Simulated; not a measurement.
Defect migration in wurtzite AlN: Ga-vacancy pair (Ga on one host Al site, one Al site vacant), charge state -3. All values below come from PBE, PAW (plane waves to 420 eV).

72-site cell at the relaxed PBE lattice, the Γ point alone, smearing 0.01 eV, spin-restricted, no finite-size correction. Static, classical nuclei. The charge state is imposed; whether it is stable for some Fermi level was not computed. Forms of the defect that were not tried may lie lower. The start lies 0.036 eV above the lowest site run (PBE).

Barriers: single points on a 2×2×2 k-point mesh shifted by half a step along c at the band's geometries (for this step they agree with the band's own, at the Γ point alone, to within 0.01 eV).

The step: Ga and the vacancy change places (Ga-vacancy distance between ideal sites 3.09 Å throughout); the atom moves 2.97 Å along (0.64, 0.32, 0.48) of the unit cell; the moving atom starts with neighbours N at 1.87, N at 1.97, 2 N at 2.02 Å and ends with N at 1.85, 2 N at 1.96, N at 2.02 Å.

Task: What is the computed migration barrier of this step (PBE, PAW)?

Result: 1.79 eV forward and 1.70 eV backward. At the saddle the moving atom has neighbours N at 1.78, N at 1.88 Å. The check of the saddle point's order was inconclusive, and it lies on a symmetry element of the cell, where a band can be held.
